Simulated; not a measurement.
Step 3 of the relaxation of Ce on the Si site in beta Si3N4, charge −1: positions (Å) and forces (eV/Å). Method: PBE, PAW (plane waves to 420 eV). 2×2×2 shifted k-points, spin-polarised from a moment of 1 μB. The relaxation began from the geometry relaxed at the charge before, with small random moves.

```
84
Lattice="7.6637 0.0000 0.0000 0.0000 13.2739 0.0000 0.0000 0.0000 8.7798" Properties=species:S:1:pos:R:3:forces:R:3 pbc="T T T"
Ce     0.3715     2.8165     0.8542   -0.1493    0.4327   -1.3591
Si     1.4317     5.6444     0.7398    0.1506    0.0191   -0.1139
Si     1.6042     8.2260     2.2097    0.0081   -0.0202   -0.0059
Si     2.2145    11.7535     0.7306    0.0083   -0.0954   -0.0430
Si     2.5810     1.0825     2.2716    0.1281   -0.1546   -0.0069
Si     3.6092     3.9053     2.2002   -0.0884    0.0207    0.0843
Si     4.0303     9.3461     0.7283    0.0024    0.0227   -0.0026
Si     5.2006    12.1141     0.7265    0.0530   -0.0270   -0.0748
Si     5.4326     1.4616     2.2051    0.2189    0.1092   -0.2813
Si     5.9600     5.2683     0.7278    0.1669    0.1873   -0.0403
Si     6.2272     7.8409     2.1994    0.0091    0.0461    0.0749
Si     7.4373    10.5894     2.1945   -0.0151   -0.0130   -0.0085
N     -0.0756     4.9676     0.7548   -0.1082   -0.2569   -0.1654
N     -0.0181     8.8575     2.1930   -0.0132    0.0237   -0.0132
N      1.3458     2.1336     2.5789    0.2868   -0.3392    0.0485
N      1.3773    11.2834     2.1988   -0.0152    0.0297    0.0211
N      1.5773     6.5057     2.2398   -0.0824   -0.0540    0.0245
N      2.4207     0.2098     0.7281   -0.0562    0.0991    0.2333
N      2.4244     8.6700     0.7277   -0.0029    0.0030   -0.0151
N      2.7331     4.4091     0.7331   -0.0360   -0.0086    0.0419
N      3.8906     2.1975     2.2179   -0.0311    0.1140    0.0186
N      3.8132    11.0642     0.7283   -0.0347    0.0166    0.0228
N      4.8299     8.8694     2.2145    0.0014   -0.0155   -0.0063
N      5.1793     4.6834     2.1763    0.0556   -0.1108    0.0060
N      5.2004    13.0072     2.2258   -0.0070   -0.0057   -0.0109
N      6.0026     6.9974     0.7266   -0.0503   -0.0431   -0.0461
N      6.1397     1.7420     0.7211   -0.1262    0.0326    0.1322
N      6.6272    11.0950     0.7283    0.0035   -0.0003    0.0424
Si     0.2409     2.6544     3.6744   -0.3739   -0.1074    1.2106
Si     1.4251     5.4754     3.6475    0.0338    0.0057    0.0559
Si     1.5807     8.1651     5.1217   -0.0059    0.0094   -0.0316
Si     2.2378    11.6865     3.6776   -0.0205   -0.0610    0.0258
Si     2.4371     1.1358     5.1124   -0.0980    0.0496    0.0505
Si     3.6376     3.9387     5.1225    0.0354   -0.0875   -0.0038
Si     4.0313     9.3146     3.6791    0.0019    0.0042   -0.0070
Si     5.1976    12.0783     3.6767   -0.0193   -0.0170    0.0423
Si     5.4281     1.5237     5.1093    0.0053   -0.0890    0.1779
Si     6.0796     5.0808     3.6255   -0.1804    0.0734    0.0671
Si     6.2660     7.7620     5.1182    0.0161    0.0712   -0.0002
Si     7.4336    10.5566     5.1199   -0.0108    0.0162    0.0215
N      0.0290     4.4003     3.6040    0.1418    0.2033    0.0024
N     -0.0244     8.8287     5.1192    0.0015   -0.0281   -0.0044
N      0.9891     2.1176     5.1121    0.1254   -0.0919    0.0804
N      1.3589    11.2583     5.1236    0.0097   -0.0059   -0.0470
N      1.4114     6.4256     5.1207    0.0024   -0.0040   -0.0229
N      2.5534     0.0957     3.7101   -0.0553    0.1810   -0.1112
N      2.4185     8.6706     3.6807   -0.0013    0.0104    0.0283
N      2.8481     4.4779     3.6731   -0.0922   -0.0533   -0.0930
N      3.8189     2.2058     5.1178    0.0761   -0.0130   -0.0978
N      3.8296    11.0144     3.6924    0.0283   -0.0085   -0.0328
N      4.8450     8.7751     5.1224    0.0044   -0.0276   -0.0214
N      5.2522     4.6366     5.1170    0.0301    0.0111   -0.0242
N      5.2752    13.0475     5.1173   -0.0118    0.0886   -0.0336
N      6.2434     6.8330     3.6372    0.0381   -0.0410    0.0002
N      6.2803     1.9749     3.6478    0.0376   -0.1493    0.0613
N      6.6222    11.0620     3.6623    0.0141   -0.0064   -0.0430
Si     0.2055     2.6327     6.5220    0.2583    0.0751    0.4199
Si     1.4078     5.4651     6.5864    0.0016    0.0395    0.0075
Si     1.5993     8.2123     8.0308    0.0605    0.0578   -0.0228
Si     2.2307    11.7063     6.5682    0.0189    0.1317   -0.0328
Si     2.5024     1.1114     7.9788   -0.1488    0.1254   -0.0522
Si     3.6012     3.9179     8.0414   -0.0322   -0.1160   -0.0438
Si     4.0262     9.3222     6.5616   -0.0057    0.0681   -0.0125
Si     5.1992    12.0819     6.5609   -0.0020    0.0379   -0.0199
Si     5.4029     1.4706     8.0379    0.1181    0.0507   -0.1859
Si     6.0764     5.0857     6.6009   -0.0730   -0.0610    0.0692
Si     6.2288     7.8432     8.0343   -0.0302    0.0467   -0.0349
Si     7.4375    10.5898     8.0441    0.0310    0.0272   -0.0140
N      0.0179     4.3988     6.6142   -0.0437   -0.0563   -0.0487
N     -0.0170     8.8591     8.0461   -0.0269   -0.0102    0.0015
N      1.1727     2.0861     7.7553   -0.0066    0.0134    0.0014
N      1.3748    11.2906     8.0417   -0.0394   -0.0018    0.0481
N      1.5483     6.4906     8.0015    0.0242    0.0186    0.0501
N      2.5103     0.1322     6.5421    0.0394   -0.2316   -0.0898
N      2.4181     8.6656     6.5617   -0.0001   -0.0097    0.0410
N      2.8180     4.4511     6.5714    0.1008    0.0534    0.0051
N      3.8385     2.2038     8.0127    0.1551    0.0392    0.0662
N      3.8231    11.0282     6.5479   -0.0046   -0.0798    0.0021
N      4.8300     8.8723     8.0214    0.0078   -0.0047    0.0218
N      5.1846     4.6757     8.0569   -0.0910   -0.0392   -0.0480
N      5.2007    13.0108     8.0075   -0.0342    0.0100    0.1329
N      6.2490     6.8339     6.5987   -0.0171    0.0035   -0.0014
N      6.2557     1.9769     6.5797   -0.2634   -0.1052   -0.0703
N      6.6218    11.0633     6.5773   -0.0049   -0.0281    0.0023
```

The cell's energy here lies 0.11 eV above the relaxed end, reached after 10 steps.
